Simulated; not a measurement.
CaO in the rock salt type, held in plane at the (001) lattices named and relaxed along the normal at PBE; compressive side. Left out are strains over 5 %, unequal in-plane strains and gaps under 0.1 eV.

Levels used, each named beside its values: PBE (plane waves to 420 eV, PAW); HSE06 with spin-orbit coupling (plane waves to 420 eV, PAW). Geometries and values that name no level are of the first. Values not marked SOC have no spin–orbit coupling; PBE gaps are too small against experiment. HSE06 ran on meshes of its own (5×5×4); its edges and gaps are taken over the mesh and over extra points off it, mostly where PBE has its edges.

```
in-plane lattice of  in-plane strain (%)  HSE06+SOC gap (eV)
-------------------  -------------------  ------------------
CdO -2 %                          -3.290                5.22
CaO -3 %                          -3.000                5.23
CdO                               -1.320                5.27
CaO -1 %                          -1.000                5.27
CdO +1 %                         -0.3300                5.29
```

Task: Does y = a + b x describe these rows, with x the second column and y the third?

Result: Yes, to within the rounding of the gaps. The values span only 0.07 eV, but they fall steadily as the in-plane compression grows, and all five rows lie close to one straight line. This holds for the compressive range shown.
